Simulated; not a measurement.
Start of a relaxation of (GaP)6/(AlAs)6 wurtzite (0001) superlattice on AlAs (GaP and AlAs held in this type, which need not be the stable form):

```
CELL_PARAMETERS angstrom
      4.04209     0.00000     0.00000
     -2.02105     3.50055     0.00000
      0.00000     0.00000    38.54651
ATOMIC_POSITIONS crystal
  Ga 0.33333 0.66667 0.00000
  P  0.33333 0.66667 0.06055
  Ga 0.66667 0.33333 0.08051
  P  0.66667 0.33333 0.14106
  Ga 0.33333 0.66667 0.16103
  P  0.33333 0.66667 0.22158
  Ga 0.66667 0.33333 0.24154
  P  0.66667 0.33333 0.30209
  Ga 0.33333 0.66667 0.32206
  P  0.33333 0.66667 0.38261
  Ga 0.66667 0.33333 0.40257
  P  0.66667 0.33333 0.46312
  Al 0.33333 0.66667 0.48379
  As 0.33333 0.66667 0.54857
  Al 0.66667 0.33333 0.56994
  As 0.66667 0.33333 0.63473
  Al 0.33333 0.66667 0.65609
  As 0.33333 0.66667 0.72088
  Al 0.66667 0.33333 0.74224
  As 0.66667 0.33333 0.80703
  Al 0.33333 0.66667 0.82840
  As 0.33333 0.66667 0.89318
  Al 0.66667 0.33333 0.91455
  As 0.66667 0.33333 0.97933
```

The numbers are results of PBE (plane waves to 420 eV, PAW), not measurements. No spin–orbit coupling. Its k-point mesh 9×9×1, Fermi–Dirac width 0.01 eV.

Held fixed: cell quantities a, b, angles; free forces relaxed under 0.02 eV/Å.

Task: What does it relax into, and how much energy is released?

Result: The energy falls by 0.137 eV, and the end has space group P3m1, which the start had and the run cannot lower.

```
CELL_PARAMETERS angstrom
      4.04209     0.00000     0.00000
     -2.02105     3.50055     0.00000
      0.00000     0.00000    38.86736
ATOMIC_POSITIONS crystal
  Ga 0.33333 0.66667 0.99834
  P  0.33333 0.66667 0.06006
  Ga 0.66667 0.33333 0.07946
  P  0.66667 0.33333 0.14133
  Ga 0.33333 0.66667 0.16069
  P  0.33333 0.66667 0.22255
  Ga 0.66667 0.33333 0.24193
  P  0.66667 0.33333 0.30380
  Ga 0.33333 0.66667 0.32321
  P  0.33333 0.66667 0.38510
  Ga 0.66667 0.33333 0.40457
  P  0.66667 0.33333 0.46650
  Al 0.33333 0.66667 0.48521
  As 0.33333 0.66667 0.54922
  Al 0.66667 0.33333 0.57072
  As 0.66667 0.33333 0.63466
  Al 0.33333 0.66667 0.65616
  As 0.33333 0.66667 0.72010
  Al 0.66667 0.33333 0.74160
  As 0.66667 0.33333 0.80554
  Al 0.33333 0.66667 0.82702
  As 0.33333 0.66667 0.89096
  Al 0.66667 0.33333 0.91238
  As 0.66667 0.33333 0.97635
```
